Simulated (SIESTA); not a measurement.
# Converging the k-point mesh: Lu (P-3m1, 2 atoms in the cell)

```
CELL_PARAMETERS angstrom
      1.74125    -3.01593     0.00000
      1.74125     3.01593     0.00000
      0.00000     0.00000     5.52225
ATOMIC_POSITIONS crystal
  Lu 0.33333 0.66667 0.25905
  Lu 0.66667 0.33333 0.75000
```

Computed with GGA PBE, numerical atomic orbitals DZP, PseudoDojo PBE standard norm-conserving potentials (rewritten from UPF to PSML) (SIESTA).

Base settings: XC.functional = GGA; XC.authors = PBE; potentials = PseudoDojo PBE standard; PAO.BasisSize = DZP; PAO.EnergyShift = 0.01 Ry; MeshCutoff = 400 Ry; kgrid.MonkhorstPack = 5 5 3; OccupationFunction = MP; OccupationMPOrder = 0; ElectronicTemperature = 100 meV.

The second cell is the first with its lattice scaled by 0.98.

Only quantities that move along the ladder and can be compared are tabulated.

The starting cell has typed, rounded lattice constants, without a prior relaxation at this level. Its lattice was rescaled by up to half a per cent. One atom was moved a little off its site on purpose. Values carry the incompleteness of an atom-centred basis. Without a gap this mesh is coarse (it stands for a supercell whose shortest vector is 17 Å).

```csv
kgrid.MonkhorstPack,free energy less the last step's (meV/atom),energy of the compressed cell less the first (meV/atom),pressure (GPa),largest difference of a force vector from the last step's (eV/Å)
2 2 1,-415.60,-101.85,-10.47,0.054
3 3 2,94.04,30.65,2.21,0.050
4 4 3,24.29,34.57,2.42,0.007
5 5 3,31.80,27.09,1.81,0.020
6 6 4,-9.59,23.62,1.37,0.014
8 8 4,-1.71,22.66,1.33,0.002
10 10 6,0.21,20.67,1.21,0.004
13 13 7,0.47,22.04,1.32,0.002
16 16 9,-0.08,21.70,1.29,0.000
19 19 11,-0.07,21.64,1.29,0.000
21 21 12,0.01,21.66,1.29,0.001
26 26 14,0.00,21.65,1.29,0.000
```

Coarsest kgrid.MonkhorstPack that holds the free energy within 1 meV/atom of the last step, with all finer ones: 10 10 6; the step before is off by 1.7 meV/atom.

Coarsest kgrid.MonkhorstPack that holds the energy of the compressed cell less the first within 0.2 meV/atom of the last step, with all finer ones: 16 16 9; the step before is off by 0.39 meV/atom.

Coarsest kgrid.MonkhorstPack that holds the pressure within 0.1 GPa of the last step, with all finer ones: 6 6 4; the step before is off by 0.53 GPa.
